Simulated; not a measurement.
Base system: Ru in the hcp (Mg type) structure (space group P6_3/mmc, No. 194; a = 2.722 Å, c = 4.294 Å; relaxed with 0.1 eV smearing). Axes: x lies along a and z along c of the hexagonal cell.

(Cell as relaxed with PBE.)

Levels (PAW, earlier PAW set): PBE (420 eV, spin-orbit coupling left out); r2SCAN (500 eV, without spin-orbit coupling).

Each level relaxes its own structure.

```tsv
base	PBE	r2SCAN
volume per atom	13.77 Å³	13.52 Å³
lattice parameter a	2.722 Å	2.706 Å
band gap	zero	zero
```

It is then changed as follows: a pure shear with ε_xz = ε_zx = -0.0069, atoms relaxed at fixed cell.

| quantity | PBE | r2SCAN |
|---|---|---|
| energy relative to the base (free energy F) | +1.5 meV/atom | [?] |
| band gap | zero | [?] |
| shortest interatomic distance | 2.645 Å | [?] |
| pressure (mean of the normal stresses, compression positive) | 0.1 GPa | [?] |

### Question
Predict the r2SCAN column.

### Answer

- energy relative to the base (free energy F), r2SCAN: +1.6 meV/atom
- band gap, r2SCAN: zero
- shortest interatomic distance, r2SCAN: 2.628 Å
- pressure (mean of the normal stresses, compression positive), r2SCAN: 0.1 GPa

PBE's shortest interatomic distance lies 0.017 Å above r2SCAN's (0.6 %); the two agree on the band gap and pressure. Neither level is exact; r2SCAN is the comparison here, not a measurement.

The cells carry an imposed strain or load. Stability against distortions was not tested. The final runs are not spin-polarised.
